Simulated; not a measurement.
A computed series for AlP: point defects

The reference is a 16-atom supercell of AlP in the zinc blende structure (space group F-43m, No. 216; a = 5.470 Å) at its relaxed geometry.

One neutral defect a cell, atoms relaxed at fixed cell.

All numbers come from PBEsol, no spin-orbit coupling, earlier PAW set.

| variant | largest displacement of a host atom from its site in the perfect cell | pressure |
|---|---|---|
| perfect supercell | – | 0.0 GPa |
| N on a P site (arrangement A) | 0.26 Å | -6.2 GPa |
| N on a P site (arrangement B) | 0.26 Å | -6.2 GPa |
| Co on a P site (arrangement A) | 0.02 Å | -0.5 GPa |
| Co on a P site (arrangement B) | 0.02 Å | -0.5 GPa |

Other magnetic orders, which the real material may have, were not ruled out. In so small a cell the defect repeats every few ångströms: this is an ordered compound, not a dilute defect. Starting moments died away, wholly or in part, for N on a P site and Co on a P site; another magnetic solution may exist.
